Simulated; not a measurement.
A 16-atom cell of (Al,B)As started in the zinc blende structure, site fractions Al 0.750, B 0.250, short-range order -0.11 among the nearest mixed sites (0 is random, a negative value favours unlike neighbours), space group Amm2 at the end, an ordered arrangement that its symmetry holds. The mixed sublattice has 8 sites.

The mixing enthalpy is taken against the end members in the zinc blende type, relaxed in the same cell and mesh.

Levels used, each named beside its values: PBE (plane waves to 420 eV, PAW); HSE06 (plane waves to 420 eV, PAW). Geometries and values that name no level are of the first. Scalar-relativistic, without spin–orbit coupling; PBE gaps are too small against experiment. Its k-point mesh 4×4×4, Fermi–Dirac width 0.01 eV. HSE06 ran on meshes of its own (3×3×3); its edges and gaps are taken over the mesh and over extra points off it, mostly where PBE has its edges.

```
cell     energy at zero smearing (eV)
-------  ----------------------------
AlAs                       -43156.916
AsB                        -40096.822
Al3As4B                    -42389.377
```

Problem. Work out the mixing enthalpy per mixed site and the interaction parameter Ω of a regular solution.

Solution. With x = 2/8 of the second end member, ΔH = [-42389.377 − 6/8 × (-43156.916) − 2/8 × (-40096.822)] / 8 = 314.4 meV against the separate end members. Ω = ΔH / x(1 − x) = 1677 meV.
